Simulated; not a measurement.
The structure below was relaxed with r2SCAN, no SOC.

Space group Fm-3m (No. 225); a = b = c = 4.5583 Å, α = β = γ = 90.00°

| atom | site | symmetry | x | y | z |
|---|---|---|---|---|---|
| Co | 4a | m-3m | 0.0000 | 0.0000 | 0.0000 |
| C | 8c | -43m | 0.2500 | 0.2500 | 0.2500 |

Q: Write out a cell with all atoms.

A: 
```xyz
12
Lattice="4.5583 0.0000 0.0000 0.0000 4.5583 0.0000 0.0000 0.0000 4.5583" Properties=species:S:1:pos:R:3 pbc="T T T"
Co     0.0000     0.0000     0.0000
C      1.1396     3.4188     3.4188
C      1.1396     1.1396     3.4188
Co     0.0000     2.2792     2.2792
C      1.1396     1.1396     1.1396
C      1.1396     3.4188     1.1396
Co     2.2792     0.0000     2.2792
C      3.4188     3.4188     1.1396
C      3.4188     1.1396     1.1396
Co     2.2792     2.2792     0.0000
C      3.4188     1.1396     3.4188
C      3.4188     3.4188     3.4188
```
This is the conventional cell.

A substituted structure can be a hypothetical phase: it was relaxed in the symmetry of its start and not tested for stability. Starting moments died away in a run here; a magnetic solution may still exist.
